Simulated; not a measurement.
zinc blende CdTe, (001) cell, strained to CdSe +2.0% (held in plane at the lattice of CdSe strained by +2 %): strain -4.49 and -4.49 % in plane, +5.66 % along the normal after relaxing.

```
CELL_PARAMETERS angstrom
      4.46929     0.00000     0.00000
      0.00000     4.46929     0.00000
      0.00000     0.00000     6.99245
ATOMIC_POSITIONS crystal
  Cd 0.00000 0.00000 0.00000
  Te 0.50000 0.00000 0.25000
  Cd 0.50000 0.50000 0.50000
  Te 0.00000 0.50000 0.75000
```

Levels used, each named beside its values: PBE (plane waves to 420 eV, PAW); PBE with spin-orbit coupling (plane waves to 420 eV, PAW); HSE06 (plane waves to 420 eV, PAW); HSE06 with spin-orbit coupling (plane waves to 420 eV, PAW). Geometries and values that name no level are of the first. Values not marked SOC have no spin–orbit coupling. Its k-point mesh 7×7×5, Fermi–Dirac width 0.01 eV. HSE06 ran on meshes of its own (5×5×3, 4×4×3); its edges and gaps are taken over the mesh and over extra points off it, mostly where PBE has its edges.

All levels ran on one geometry.

```csv
level,mesh,gap (eV),valence edge over the mean potential (eV),conduction edge (eV)
PBE,7×7×5,0.53,0.18,0.71
HSE06,5×5×3,(withheld),(withheld),(withheld)
PBE+SOC,7×7×5,0.26,0.46,0.71
HSE06+SOC,4×4×3,(withheld),(withheld),(withheld)
```

What belongs in the gaps?


- HSE06, gap (eV): 1.37
- HSE06, valence edge over the mean potential (eV): -0.29
- HSE06, conduction edge (eV): 1.07
- HSE06+SOC, gap (eV): 1.07
- HSE06+SOC, valence edge over the mean potential (eV): 0.01
- HSE06+SOC, conduction edge (eV): 1.09
